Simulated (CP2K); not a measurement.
CP2K run on SrF2 (Fm-3m, 3 atoms in the cell): self-consistent single point.

Computed with PBEsol, GPW, DZVP-MOLOPT-SR-GTH basis, GTH-PBE potentials (GTH_POTENTIALS) run with CP2K.

```
SrF2
1.0
    4.02682     0.00000     0.00000
    2.01341     3.48732     0.00000
    2.01341     1.16244     3.28788
Sr F
1 2
Cartesian
  0.00000   0.00000   0.00000
  6.04022   3.48732   2.46591
  2.01341   1.16244   0.82197
```

Reference input (self-consistent single point, DFT PBE, GPW, DZVP-MOLOPT-SR-GTH basis, GTH-PBE potentials (GTH_POTENTIALS)): CUTOFF = 550 Ry; REL_CUTOFF = 60 Ry; KPOINTS/SCHEME = MONKHORST-PACK 8 8 8; GAMMA_CENTERED = T; XC_FUNCTIONAL = PBE; Sr/BASIS_SET = DZVP-MOLOPT-SR-GTH-q10; Sr/POTENTIAL = GTH-PBE-q10; F/BASIS_SET = DZVP-MOLOPT-SR-GTH-q7; F/POTENTIAL = GTH-PBE-q7; METHOD = GPW; EPS_DEFAULT = 1e-10; NGRIDS = 5. This run's input differs from it in these lines:

```diff
@@ -40,3 +40,6 @@
     &XC
-      &XC_FUNCTIONAL PBE
+      &XC_FUNCTIONAL
+        &PBE
+          PARAMETRIZATION PBESOL
+        &END PBE
       &END XC_FUNCTIONAL
```

Log, with long lists cut:

```
 SCF WAVEFUNCTION OPTIMIZATION

  Step     Update method      Time    Convergence         Total energy    Change
     1 NoMix/Diag. 0.30E+00      -     1.93047448       -79.3290387820 -7.93E+01
     2 Broy./Diag. 0.30E+00      -     0.05228174       -76.7226343051  2.61E+00
     3 Broy./Diag. 0.30E+00      -     0.03486589       -78.5678567060 -1.85E+00
     4 Broy./Diag. 0.30E+00      -     0.01401451       -79.1910675367 -6.23E-01
     5 Broy./Diag. 0.30E+00      -     0.00633128       -79.0621196716  1.29E-01
     6 Broy./Diag. 0.30E+00      -     0.00702087       -79.2725371706 -2.10E-01
   [... 3 lines left out ...]
    10 Broy./Diag. 0.30E+00      -     0.00007781       -79.2658478123  9.94E-04
    11 Broy./Diag. 0.30E+00      -     0.00000548       -79.2657548360  9.30E-05
    12 Broy./Diag. 0.30E+00      -     0.00000187       -79.2659017311 -1.47E-04
    13 Broy./Diag. 0.30E+00      -     0.00000034       -79.2659104363 -8.71E-06
  *** SCF run converged in    13 steps ***

  Overlap energy of the core charge distribution:               0.00000000000000
  Self energy of the core charge distribution:               -187.39461373095031
  Core Hamiltonian energy:                                     49.22164297159257
  Hartree energy:                                              72.55085091916528
  Exchange-correlation energy:                                -13.64379059613166

  Total energy:                                               -79.26591043632411

 ENERGY| Total FORCE_EVAL ( QS ) energy [hartree]            -79.265905367354776

 FORCES| Atomic forces [hartree/bohr]
 FORCES|   Atom     x               y               z               |f|
 FORCES|      1 -2.77866263E-13  4.90339947E-09 -2.46406304E-08   2.51237734E-08
   [... lines left out ...]

 STRESS| Analytical stress tensor [bar]
 STRESS|                        x                   y                   z
 STRESS|      x        4.42933639861E+04   7.40465726604E+01   5.23587875214E+01
 STRESS|      y        7.40465726604E+01   4.42077840834E+04   3.02177357744E+01
 STRESS|      z        5.23587875214E+01   3.02177357744E+01   4.41867805210E+04
 STRESS| 1/3 Trace                                             4.42293095302E+04
```

The run converged in 13 iterations. Against the reference run the pressure goes from 8.05 to 4.42 GPa and the gap on the mesh goes from 7.243 to 7.033 eV.

The starting cell comes from a database of computed structures (which also holds hypothetical and non-ambient phases and stackings), without a prior relaxation at this level. Its lattice was rescaled by a random factor within 2.5 % of one. Values carry the incompleteness of an atom-centred basis. The potentials were made for another functional than the one used. With a pressure of about 4 GPa the cell is away from its equilibrium volume at this level.
